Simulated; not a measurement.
## TiO2 under a change: pressure −1 GPa

Base system: TiO2 in the rutile structure (space group P4_2/mnm, No. 136; a = 4.597 Å, c = 2.954 Å).

Modification: hydrostatic tension (pressure −1 GPa).

Level of theory: r2SCAN (plane waves to 500 eV, PAW, spin-orbit coupling left out), earlier PAW set. k-mesh 7×7×11 (Γ-centred); smearing 0.05 eV (Fermi–Dirac).

* **Volume per atom**: 10.45 Å³ (base 10.41 Å³)
* **Density**: 4.23 g/cm³ (base 4.25 g/cm³)
* **Lattice parameter a**: 4.606 Å (base 4.597 Å)
* **c/a ratio**: 0.642 (base 0.643)
* **Shortest interatomic distance**: 1.950 Å (base 1.948 Å)
* **Enthalpy H = E + PV relative to the base's energy**: -0.07 eV/atom
* **Band gap**: 2.22 eV (base 2.22 eV)
* **Gap character**: direct at Γ (base direct at Γ)
* **Width of the top valence band**: 1.64 eV (base 1.65 eV)
* **Electron mass (principal values)**: 0.59, 1.1, 1.1 mₑ (at Γ) (base 0.58, 1.2, 1.2 mₑ (at Γ))
* **Valence-band top at Γ (three highest levels, from the VBM)**: 0.00, -0.47, -0.47 eV (base 0.00, -0.47, -0.47 eV)

Final structure:

```yaml
crystal:
  lattice:
    - [4.60571, 0.00000, 0.00000]
    - [0.00000, 4.60571, 0.00000]
    - [0.00000, 0.00000, 2.95654]
  atoms:
    - { symbol: Ti, position: [0.00000, 0.00000, 0.00000] }
    - { symbol: Ti, position: [0.50000, 0.50000, 0.50000] }
    - { symbol: O, position: [0.30477, 0.30477, 0.00000] }
    - { symbol: O, position: [0.80477, 0.19523, 0.50000] }
    - { symbol: O, position: [0.19523, 0.80477, 0.50000] }
    - { symbol: O, position: [0.69523, 0.69523, 0.00000] }
```

Load acts through the strain it causes; cell and atoms are relaxed under it. Masses are band curvatures over ±0.01 Å⁻¹ around the edge. No phonon test of stability was made. The final runs are not spin-polarised.

The program is a first-principles code.
